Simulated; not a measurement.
Band-edge transport in semiconductors and insulators: GaN (P6_3mc) under several functionals (unnamed code with spin-orbit coupling). The PBE cell:

```
CELL_PARAMETERS angstrom
      3.21837     0.00000     0.00000
     -1.60919     2.78719     0.00000
      0.00000     0.00000     5.24317
ATOMIC_POSITIONS crystal
  Ga 0.66667 0.33333 0.49914
  Ga 0.33333 0.66667 0.99914
  N  0.66667 0.33333 0.87586
  N  0.33333 0.66667 0.37586
```

```csv
Functional,cell relaxed with,volume (Å³/atom),band gap,electron conductivity mass,hole conductivity mass,"Seebeck coefficient, n-type 1e19 cm⁻³"
PBE,PBE,11.76,1.71 eV,0.166 mₑ,1.60 mₑ,-98 μV/K
PBEsol,PBEsol,11.37,1.88 eV,0.179 mₑ,1.54 mₑ,-104 μV/K
```

For the band gap, PBE gives 1.71 eV and PBEsol 1.88 eV: PBE lies 9 % below.

The PBE and PBEsol rows stand on cells whose volumes differ by 3.4 %, so the difference holds the effect of the cell as well as that of the functional.

Masses are for dilute carriers at 300 K, harmonic means over directions unless an axis is named. Seebeck coefficients are for the stated density at 300 K, with one relaxation time for all states and whether or not that doping can be reached.
